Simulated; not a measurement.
Take BAs in the zinc blende structure (space group F-43m, No. 216; a = 4.768 Å) as the base.

One thing is altered: a hydrostatic pressure of 0.9 GPa.

Levels (PAW): PBEsol (420 eV, scalar-relativistic without spin-orbit coupling); r2SCAN (500 eV, scalar-relativistic without spin-orbit coupling); HSE06 (420 eV, no SOC).

One geometry, relaxed with PBEsol, under each level:

Notes on the quantities. hole mass: degenerate bands, along [100].

| level | band gap | lowest conduction level above the VBM at special points | electron mass | hole mass | pressure |
|---|---|---|---|---|---|
| PBEsol | 1.08 eV | X 1.31 eV; U 1.94 eV; K 1.94 eV; L 2.72 eV | 1.0 mₑ along k, 0.21 mₑ across (off the special points) | 0.23 mₑ (at Γ) | 9.0 kbar |
| r2SCAN | 1.36 eV | X 1.59 eV; U 2.28 eV; K 2.28 eV; L 3.04 eV | 1.1 mₑ along k, 0.21 mₑ across (off the special points) | 0.22 mₑ (at Γ) | 23.8 kbar |
| HSE06 | 1.81 eV | X 2.05 eV; U 2.75 eV; K 2.75 eV; Γ 4.13 eV | – | – | – |

Single points use the geometry relaxed with PBEsol. Their cutoffs differ, which shifts pressures a little. HSE06 gaps are upper bounds (no full band path), and L was not computed with HSE06. Load acts through the strain it causes; cell and atoms are relaxed under it. Effective masses come from finite differences of ±0.01 Å⁻¹. Along k means along the line from Γ to the band edge. No phonon test of stability was made.
